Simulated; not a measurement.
## F on the 1x1 (101) surface of anatase TiO2 (cut with top plane O), one in a 2x1 cell, started at the site 'top O'

Calculation: HSE06, at the PBE geometry and the start's symmetry (plane waves to 420 eV, PAW).

Slab: 37 atoms, 9.4 Å thick at the start under the adsorbate (thin: gaps and levels are the slab's own); k 2x3x1, smearing 0.01 eV, dipole-corrected; single point; no symmetry held, on the structure that PBE left; spin-polarised, ending with about 1.0 μB a cell; orders that need a larger cell were not tried, no spin-orbit, no U, no dispersion correction. The program's check for a lower electronic state was not made.

The energy of the end state, in which the adsorbate broke or entered a bond of the host, against ½ F2(g) at the same level is 9.5 kcal/mol and the gap of the slab on its k-mesh is 1.39 eV. The highest filled level below the top vacuum level is 9.02 eV and the change of the step from the bottom to the top vacuum level, against the clean slab is 0.36 eV. The height of the binding atom over the mean of the host atoms within 0.3 Å of the top one comes out as 0.702 Å and the magnetic moment of the cell is 1.00 μB. The note is the adsorbate left its starting site by 1.5 Å.

A negative adsorption energy means that the adsorbate is more stable on the surface than in its reference.
